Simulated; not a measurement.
A run: As with a change (two layers a cell, second shifted by a/√3 one way, start P-3m1); Kohn–Sham DFT with the PBE-D3(BJ) functional, run with PAW and 420 eV plane waves, scalar-relativistic without spin-orbit coupling, earlier PAW set.

Input:

Input:
```yaml
crystal:
  lattice:
    - [3.670568838, 0, 0]
    - [-1.835284419, 3.17880586, 0]
    - [0, 0, 8.3587419375]
  atoms:
    - { symbol: As, position: [0.3333333333, 0.6666666667, 0.132369292] }
    - { symbol: As, position: [0, 0, 0.2933351635] }
    - { symbol: As, position: [0, 0, 0.7066648365] }
    - { symbol: As, position: [0.6666666667, 0.3333333333, 0.867630708] }
basis: { ecutwfc: 420, ecutrho_ratio: 4, xc_grid: 2, fft_grid_basis: typed }
kpoints: { mp_grid: { grid: [15, 15, 6] } }
hamiltonian:
  xc: pbe
  dispersion: d3bj
  pseudopotentials: { paw: { folder: ./paw }, kind: paw }
scf: { occupations: { method: fermi_dirac, width: 0.05 }, convergence: { dr2_threshold: 0.0000000004 } }
output: { forces: true, stress: true }
checkpoint: { write: state.ck, write_every: 1000 }
```

Output (explanatory and most iteration lines left out):

```
Pseudopotential: As, paw, valence charge 15
Crystal: 4 atoms, lattice volume = 97.530 Å³
Basis set: ecut = 420 eV, 1911 PW (Γ), exchange–correlation on 50×50×120 points (8 copies of the dense FFT grid, shifted against one another)
Bands: 35, of which v1, the nominal top of the filled ones, is band 30 counted from 1 (29 counted from 0)
Symmetry: 12 space group operations
Space group: P-3m1 (ITA 164), of the structure as read, at distance tolerance 4.6e-5 Å
k-points: 146 of 1350
Functional: x = pbe(κ = 0.804, μ = 0.2195149727645171), c = pbe(β = 0.06672455060314922)
SCF iter   1: F=—  HF=-19425.960703 eV  |F-HF|=—  |Δ(HF+E_count)|=         —  Δρ=2.39e-2  dr2=4.25e-1  ethr=3.10e-3  ⟨swp⟩=6.2  Hψ=18896  notcnv=0
SCF iter   2: F=—  HF=-19425.938851 eV  |F-HF|=—  |Δ(HF+E_count)|=   2.19e-2  Δρ=4.58e-3  dr2=1.15e-1  ethr=7.08e-4  ⟨swp⟩=3.2  Hψ=8107  notcnv=0  defer=2
SCF 1 converged in 10 iterations: F = -19425.921640 eV  dr2 = 5.78e-11
SCF converged after 10 iterations
Free energy (F): -19425.921640 eV
Internal energy: -19425.917615 eV  (E = F + TS)
E sigma→0 (E₀):  -19425.919627 eV
Entropy (-TS):   -0.004025 eV (-1.006 meV/atom)
Fermi energy:    8.708769 eV
  E_disp       = -1.476020  (pairwise vdW)
--- Forces (eV/Å), atoms counted from 1 ---
  atom   1  As     0.00000000    -0.00000000     0.00009631
  atom   2  As     0.00000000     0.00000000    -0.00000168
  atom   3  As    -0.00000000    -0.00000000     0.00000168
  atom   4  As     0.00000000     0.00000000    -0.00009631
--- Stress (GPa, compression-positive) ---
       -0.000318      -0.000000      -0.000000
       -0.000000      -0.000318       0.000000
       -0.000000       0.000000       0.000469
  P = ⅓ Tr σ = -0.0001 GPa (-0.001 kbar)
```

No phonon test of stability was made. The cell was made from As in the A7 type structure (space group R-3m, No. 166; layered) by this change: the layers are restacked (two layers a cell, second shifted by a/√3 one way, start P-3m1; a/√3 is a third of the long diagonal of a hexagonal layer's cell, and shifts in brackets are in units of the in-plane vectors) and relaxed.
